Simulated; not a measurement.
Take a 12-atom supercell of TaS2 in the CdI2 type structure (space group P-3m1, No. 164; a = 3.329 Å, c = 5.785 Å; layered, stacked along the Cartesian z axis) at its relaxed geometry as the base. This is the undistorted 1T structure, held by symmetry, without a charge-density wave.

Calculations: PBE-D3(BJ) (PAW; 420 eV plane waves; no spin-orbit coupling).

Base values:

| Item | Result |
|---|---|
| Pressure | 0.0 GPa |

Modification: one Li atom is added in an open site, starting 2.01 Å from the nearest host atom, atoms relaxed at fixed cell, starting from a slightly rattled geometry.

Problem. What does the calculation give for the largest displacement of a host atom from its site in the perfect cell after the change?

Solution. The largest displacement of a host atom from its site in the perfect cell comes out as 0.29 Å. Part of this may be the host's own tendency to a charge-density-wave distortion, which the symmetric perfect cell leaves out, and part a shift of the layer as a whole, since all Ta atoms moved the same way along z.

Problem. Estimate the effect on the final site of the added atom.

Solution. The final site of the added atom comes out as 4 S at 2.12–2.23 Å (tetrahedral). Li was started in a tetrahedral hole inside a TaS2 layer, between its Ta and S planes, and not in the gap between the layers. The octahedral site in the gap was not tried, so this is a local minimum and not shown to be the preferred site.

Problem. Predict the new pressure.

Solution. The pressure goes from zero to 4.9 GPa.

The cell is small, so the values are those of an ordered compound at a high defect concentration; dilute-limit values will differ. All final runs are without spin polarisation. An odd electron count without spin: LiTa4S8 and TaS2. The defect cell is not spin-polarised.
